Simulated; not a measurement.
**(CdTe)6/(HgTe)6 zinc blende (001) superlattice on InSb -3.0%**

A (001) superlattice of 6 double layers of CdTe and 6 of HgTe (both in the zinc blende type), in-plane lattice that of InSb strained by -3 %; the cell holds Cd6Te12Hg6. Offsets are the edge of HgTe less that of CdTe.

Methods: PBE (plane waves to 420 eV, PAW); r2SCAN (plane waves to 500 eV, PAW); HSE06 (plane waves to 420 eV, PAW); HSE06 with spin-orbit coupling (plane waves to 420 eV, PAW). Geometries and values that name no level are of the first. Values not marked SOC have no spin–orbit coupling. Its k-point mesh 7×7×1, Fermi–Dirac width 0.01 eV. HSE06 ran on meshes of its own (4×4×1, 5×5×3, 4×4×3); its edges and gaps are taken over the mesh and over extra points off it, mostly where PBE has its edges.

- period = 41.30 Å
- in-plane lattice vector = 4.556 Å
- strain of bulk CdTe held on this lattice, in plane and along the normal = -2.64 %, then +3.36 %
- strain of bulk HgTe held on this lattice, in plane and along the normal = -3.14 %, then +4.08 %
- PBE gap of the superlattice over the mesh and listed points off it = under 0.05 eV
- HSE06 gap of the superlattice over the mesh and listed points off it = 0.29 eV
- r2SCAN gap of the superlattice over the mesh and listed points off it = under 0.05 eV
- HSE06+SOC gap of the superlattice over the mesh and listed points off it = under 0.05 eV
- valence offset with the HSE06 line-up = +0.53 eV
- valence offset (HSE06+SOC) = +0.48 eV
- conduction offset (HSE06+SOC) = -0.57 eV
- alignment (HSE06+SOC) = both edges of HgTe lie within the gap of CdTe (usually called type III, as bulk HgTe is a semimetal with inverted bands)

```
CELL_PARAMETERS angstrom
      4.55558     0.00000     0.00000
      0.00000     4.55558     0.00000
      0.00000     0.00000    41.30320
ATOMIC_POSITIONS crystal
  Cd 0.00000 0.00000 0.00015
  Te 0.50000 0.00000 0.04159
  Cd 0.50000 0.50000 0.08304
  Te 0.00000 0.50000 0.12445
  Cd 0.00000 0.00000 0.16588
  Te 0.50000 0.00000 0.20729
  Cd 0.50000 0.50000 0.24870
  Te 0.00000 0.50000 0.29013
  Cd 0.00000 0.00000 0.33154
  Te 0.50000 0.00000 0.37299
  Cd 0.50000 0.50000 0.41443
  Te 0.00000 0.50000 0.45587
  Hg 0.00000 0.00000 0.49779
  Te 0.50000 0.00000 0.53968
  Hg 0.50000 0.50000 0.58153
  Te 0.00000 0.50000 0.62348
  Hg 0.00000 0.00000 0.66537
  Te 0.50000 0.00000 0.70729
  Hg 0.50000 0.50000 0.74921
  Te 0.00000 0.50000 0.79110
  Hg 0.00000 0.00000 0.83305
  Te 0.50000 0.00000 0.87490
  Hg 0.50000 0.50000 0.91679
  Te 0.00000 0.50000 0.95871
```
